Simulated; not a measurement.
**SnO2, response to strain**

The parent structure is SnO2 in the rutile structure (space group P4_2/mnm, No. 136; a = 4.7692 Å, c = 3.2120 Å).

Strains are applied to the cell and any free atomic positions relax.

Level of theory: plane-wave PAW DFT at the PBEsol level (unnamed code 420 eV), without spin-orbit coupling.

Candidates:
(a) isotropic strain +1.20 %
(b) isotropic strain +2.40 %
(c) isotropic strain +1.80 %
(d) isotropic strain +3.00 %

Notes on the quantities. energy relative to the base: free energy F.

Task: Order them by energy relative to the base, highest first.

Result: (d) isotropic strain +3.00 % (+53 meV/atom), (b) isotropic strain +2.40 % (+35 meV/atom), (c) isotropic strain +1.80 % (+20 meV/atom), (a) isotropic strain +1.20 % (+9.1 meV/atom)

Stability against distortions was not tested. The final runs are not spin-polarised.
